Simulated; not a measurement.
The starting structures come from a database of crystals and need not be the phases stable at ambient conditions.

 Where the default PAW files enter, the runs use the earlier of the program's two default sets.

```
AlN
1.0
    2.87725     0.00000     0.00000
   -1.43862     2.49177     0.00000
    1.43862     0.83059     2.34926
Al N
1 1
Direct
  0.00000   0.50000   0.50000
  0.00000   0.00000   0.00000
```

Space group of this cell: Fm-3m, rock salt. The cell is taken as given; by r2SCAN its mean pressure is -6.3 GPa.

The current runs along the normal of the first two printed vectors, the (111) plane. All runs by the program, plane waves and PAW, without spin-orbit coupling; the base is r2SCAN.

| run | mean pressure (GPa) | gap (eV) | mid-gap κ (1/Å) |
|---|---|---|---|
| base | -6.3 | 5.28 | 0.315 |
| all lengths scaled by 0.98 | 10.9 | 5.90 | 0.345 |
| all lengths scaled by 1.02 | -19.6 | ? | ? |
| lda in place of r2scan | -11.1 | 4.29 | 0.297 |
| lengths across the current scaled by 0.98, ions clamped | 4.7 | 5.46 | 0.331 |
| lengths across the current scaled by 1.02, ions clamped | -15.5 | 4.68 | 0.297 |
| lengths along the current scaled by 0.97, ions clamped | 1.9 | ? | ? |
| lengths along the current scaled by 1.03, ions clamped | -13.2 | 4.76 | 0.297 |
| pbesol in place of r2scan | -4.6 | ? | ? |

Question: Complete the blanks.

Answer: 
- all lengths scaled by 1.02, gap (eV): 4.71
- all lengths scaled by 1.02, mid-gap κ (1/Å): 0.285
- lengths along the current scaled by 0.97, ions clamped, gap (eV): 5.10
- lengths along the current scaled by 0.97, ions clamped, mid-gap κ (1/Å): 0.334
- pbesol in place of r2scan, gap (eV): 4.38
- pbesol in place of r2scan, mid-gap κ (1/Å): 0.292
